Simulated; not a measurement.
# CaO under a change: isotropic strain +2.10 %

The parent structure is CaO in the rock salt structure (space group Fm-3m, No. 225; a = 4.831 Å).

Modification: the cell is scaled by 1.0210 in all directions; the atoms relax in the strained cell.

The values are results of plane-wave PAW DFT at the PBE level (unnamed code 420 eV), spin-orbit coupling left out, earlier PAW set, not measurements. Settings: 12×12×12 k-points, 0.05 eV Fermi–Dirac smearing.

| quantity | base | changed | shift |
|---|---|---|---|
| shortest interatomic distance | 2.415 Å | 2.466 Å | +0.051 Å |
| energy relative to the base (free energy F) | 0 meV/atom | +17 meV/atom | +17 meV/atom |
| pressure | 0.00 GPa | -5.74 GPa | -5.74 GPa |
| band gap | 3.66 eV | 3.66 eV | 0.00 eV |
| gap character | indirect, Γ → X | indirect, Γ → X | – |
| smallest direct gap | 4.03 eV | 4.04 eV | +0.01 eV |
| mean gap deformation potential ΔEg/Δln V | – | 0.0 eV | – |
| electron mass | 1.4 mₑ along k, 0.44 mₑ across (at X) | 1.4 mₑ along k, 0.46 mₑ across (at X) | – |
| valley order (the lowest conduction-band minima on the path, energy above the VBM, named in the base's zone) | X along ⟨100⟩ 3.66 eV; Γ 4.61 eV | X along ⟨100⟩ 3.66 eV; Γ 4.13 eV | – |

Final structure:

```
CaO
1.0
    0.00000     2.46611     2.46611
    2.46611     0.00000     2.46611
    2.46611     2.46611     0.00000
O Ca
1 1
Cartesian
  0.00000   0.00000   0.00000
  2.46611   2.46611   2.46611
```

Cost of the whole job for the changed cell (relaxation, final SCF and bands): very roughly 8 core-seconds.

Masses are band curvatures over ±0.01 Å⁻¹ around the edge. Along k means along the line from Γ to the band edge. No phonon test of stability was made.
